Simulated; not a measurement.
PtS2: isotropic strain +2.00 %

Base system: PtS₂ in the CdI2 type structure (space group P-3m1, No. 164; a = 3.584 Å, c = 4.657 Å; layered, stacked along the Cartesian z axis).

It is then changed as follows: an isotropic linear strain of +2.00 %; the atoms relax in the strained cell.

All numbers come from PBE-D3(BJ)/PAW, no spin-orbit coupling. Settings: 15×15×10 k-points, 0.05 eV Fermi–Dirac smearing.

| quantity | base | changed | shift |
|---|---|---|---|
| volume per atom | 17.26 Å³ | 18.32 Å³ | +1.06 Å³ |
| space group | P-3m1 (No. 164) | P-3m1 (No. 164) | – |
| shortest interatomic distance | 2.395 Å | 2.416 Å | +0.021 Å |
| energy relative to the base (free energy F) | 0 meV/atom | +15 meV/atom | +15 meV/atom |
| pressure (mean of the normal stresses, compression positive) | 0.0 GPa | -4.4 GPa | -4.4 GPa |
| band gap | zero | 0.18 eV | – |
| gap character | absent | indirect, Γ → H–A (53 % along) | – |
| hole mass | – | 0.35 mₑ along c, 0.98 mₑ across (at Γ) | – |
| valence-band top at Γ (three highest levels, from the VBM) | – | 0.00, -1.51, -1.51 eV | – |
| largest internal atomic displacement | – | 0.055 Å | – |

Final structure:

```
CELL_PARAMETERS angstrom
      3.65531     0.00000     0.00000
     -1.82765     3.16559     0.00000
      0.00000     0.00000     4.74993
ATOMIC_POSITIONS crystal
  Pt 0.00000 0.00000 0.00000
  S  0.66667 0.33333 0.24745
  S  0.33333 0.66667 0.75255
```

Cost of the whole job for the changed cell (relaxation, final SCF and bands): about 60 core-seconds (a rough figure).

Spin-orbit coupling, missing from the scalar runs, can matter with Pt. Masses are band curvatures over ±0.01 Å⁻¹ around the edge. Stability against distortions was not tested. All final runs are without spin polarisation. The zero or small gap of PtS2 can change with the level of theory.
